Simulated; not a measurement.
# HfO2: tensor shear ε_xy = +2.00 %

Consider HfO2 in the fluorite structure (space group Fm-3m, No. 225; a = 5.044 Å). Axes: x, y, z lie along the cube axes.

One thing is altered: tensor shear ε_xy = +2.00 % (engineering shear γ = 0.0400); the atoms relax in the strained cell.

Computed with DFT with PBEsol, PAW potentials and a 420 eV plane-wave cutoff, no spin-orbit coupling. k-mesh 11×11×11 (Γ-centred); smearing 0.05 eV (Fermi–Dirac).

```csv
quantity,base,changed,shift
volume per atom,10.69 Å³,10.69 Å³,0.00 Å³
space group,Fm-3m (No. 225),Immm (No. 71),–
shortest interatomic distance,2.184 Å,2.164 Å,-0.020 Å
energy relative to the base (free energy F),0 meV/atom,+3.8 meV/atom,+3.8 meV/atom
"pressure (mean of the normal stresses, compression positive)",0.00 GPa,0.21 GPa,+0.21 GPa
band gap,3.69 eV,3.69 eV,0.00 eV
gap character,–,direct at X,–
"stress (xx, yy, zz, yz, xz, xy; compression positive)",–,"(0.22, 0.22, 0.19, 0.00, 0.00, -2.83) GPa",–
```

With Hf present, leaving out spin-orbit coupling can change the band edges. No phonon test of stability was made. This is not the structure that HfO2 has at room temperature and ambient pressure. k-point labels follow each cell's own Brillouin zone.
